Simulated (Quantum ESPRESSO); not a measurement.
```yaml
crystal:
  lattice:
    - [5.50452, 0.00000, 0.00000]
    - [0.00000, 9.25313, 0.00000]
    - [0.00000, 0.00000, 9.95239]
  atoms:
    - { symbol: Cs, position: [0.76262, 0.75000, 0.39301] }
    - { symbol: Cs, position: [0.26463, 0.25000, 0.60699] }
    - { symbol: Cs, position: [0.73537, 0.25000, 0.10699] }
    - { symbol: Cs, position: [0.26463, 0.75000, 0.89301] }
```

Method: LDA (PZ), GBRV 1.5 ultrasoft (LDA) pseudopotentials (plane waves; Quantum ESPRESSO).

The set-up and first iterations of a Quantum ESPRESSO log for Cs (Pm, 4 atoms in the cell):

```
     G-vector sticks info
     --------------------
     sticks:   dense  smooth     PW     G-vecs:    dense   smooth      PW
     Sum        2901    2303    633               163485   116945   16947

     bravais-lattice index     =          -12
     lattice parameter (alat)  =      10.4020  a.u.
     unit-cell volume          =    3420.8319 (a.u.)^3
     number of atoms/cell      =            4
     number of atomic types    =            1
     number of electrons       =        36.00
     number of Kohn-Sham states=           22
     kinetic-energy cutoff     =      40.0000  Ry
     charge density cutoff     =     200.0000  Ry
     scf convergence threshold =      1.0E-10
     mixing beta               =       0.7000
     number of iterations used =            8  plain     mixing
     energy convergence thresh.=      1.0E-04
     force convergence thresh. =      3.9E-05
     Exchange-correlation= SLA  PZ   NOGX NOGC
   [... lines left out ...]
     Q(r) pseudized with  6 coefficients,  rinner =    1.500   1.500   1.500
                                                       1.500   1.500

     atomic species   valence    mass     pseudopotential
     Cs                9.00   132.90550     Cs( 1.00)

      2 Sym. Ops. (no inversion) found ( 1 have fractional translation)

   Cartesian axes

     site n.     atom                  positions (alat units)
         1        Cs     tau(   1) = (   0.7626200   1.2607546  -1.0974632  )
         2        Cs     tau(   2) = (   0.2646300   0.4202515  -0.7105784  )
         3        Cs     tau(   3) = (   0.7353700   0.4202515  -1.6145992  )
         4        Cs     tau(   4) = (   0.2646300   1.2607546  -0.1934424  )

     number of k points=     8  Fermi-Dirac smearing, width (Ry)=  0.0073
                       cart. coord. in units 2pi/alat
        k(    1) = (   0.0000000   0.0000000   0.0000000), wk =   0.1666667
        k(    2) = (   0.0000000   0.0000000  -0.2765423), wk =   0.1666667
        k(    3) = (   0.0000000  -0.2974409   0.0000000), wk =   0.1666667
   [... 5 lines left out ...]

     Dense  grid:   163485 G-vectors     FFT dimensions: (  48,  80,  90)

     Smooth grid:   116945 G-vectors     FFT dimensions: (  45,  72,  75)

     Initial potential from superposition of free atoms

     starting charge      35.8727, renormalised to      36.0000
     Self-consistent Calculation

     iteration #  1     ecut=    40.00 Ry     beta= 0.70

     Threshold (ethr) on eigenvalues was too large:
     Diagonalizing with lowered threshold

     total energy              =    -252.11280799 Ry
     estimated scf accuracy    <       0.00462037 Ry

     iteration #  2     ecut=    40.00 Ry     beta= 0.70

     total energy              =    -252.11374719 Ry
     estimated scf accuracy    <       0.00023453 Ry

     iteration #  3     ecut=    40.00 Ry     beta= 0.70

     total energy              =    -252.11377662 Ry
     estimated scf accuracy    <       0.00001941 Ry
```

Task: Will this run converge, and how will it end?

Result: The relaxation ended unconverged. It gives no final result for the task that was set. Warnings to mind: WARNING: bfgs curvature condition failed, Theta= 0.797; WARNING: bfgs curvature condition failed, Theta= 0.803. The log goes on:

```
   [... 4 blocks of this kind left out ...]

     iteration #  8     ecut=    40.00 Ry     beta= 0.70

     total energy              =    -252.11378229 Ry
     estimated scf accuracy    <          5.5E-10 Ry

     iteration #  9     ecut=    40.00 Ry     beta= 0.70
     End of self-consistent calculation

     the Fermi energy is     1.5687 ev

!    total energy              =    -252.11378229 Ry
     estimated scf accuracy    <          2.0E-11 Ry
     smearing contrib. (-TS)   =      -0.01125564 Ry
     internal energy E=F+TS    =    -252.10252665 Ry

     convergence has been achieved in   9 iterations

     Forces acting on atoms (cartesian axes, Ry/au):

     atom    1 type  1   force =     0.00014971    0.00000000    0.00072285
     atom    2 type  1   force =    -0.00028070    0.00000000   -0.00073123
     atom    3 type  1   force =     0.00036722    0.00000000   -0.00070908
     atom    4 type  1   force =    -0.00023623    0.00000000    0.00071747

     Total force =     0.001538     Total SCF correction =     0.000005

     BFGS Geometry Optimization
     Energy error            =      2.4E-06 Ry
     Gradient error          =      7.3E-04 Ry/Bohr

     number of scf cycles    =   1
   [... lines left out ...]
     the Fermi energy is     1.5598 ev
!    total energy              =    -252.11445279 Ry
     Total force =     0.000089     Total SCF correction =     0.000001
   [... lines left out ...]

     End of BFGS Geometry Optimization

     Final energy             =    -252.1144527891 Ry

     File ./work/scf.bfgs deleted, as requested
Begin final coordinates

ATOMIC_POSITIONS (angstrom)
Cs               4.1839211022        6.9398437500       -5.8023837049
Cs               1.4118236309        2.3132812500       -4.1492413090
Cs               4.1449883516        2.3132812500       -9.1301948703
Cs               1.4182969753        6.9398437500       -0.8229681159
End final coordinates

   JOB DONE.
```

The starting cell comes from a database of computed structures (which also holds hypothetical and non-ambient phases and stackings), without a prior relaxation at this level. Its lattice was rescaled by up to half a per cent. For this run, on top of that: one atom moved by 0.15 angstrom.

The run was DFT, LDA (PZ), plane waves, GBRV 1.5 ultrasoft (LDA) pseudopotentials. Main settings of its input:

```
key                                 value
-------------  --------------------------
ecutwfc                             40 Ry
ecutrho                            200 Ry
occupations                      smearing
smearing                               fd
degauss                      0.0073499 Ry
potentials     {Cs: cs_lda_v1.uspp.F.UPF}
K_POINTS            automatic 3 2 2 0 0 0
forc_conv_thr             3.9e-05 Ry/bohr
conv_thr                         1e-10 Ry
```
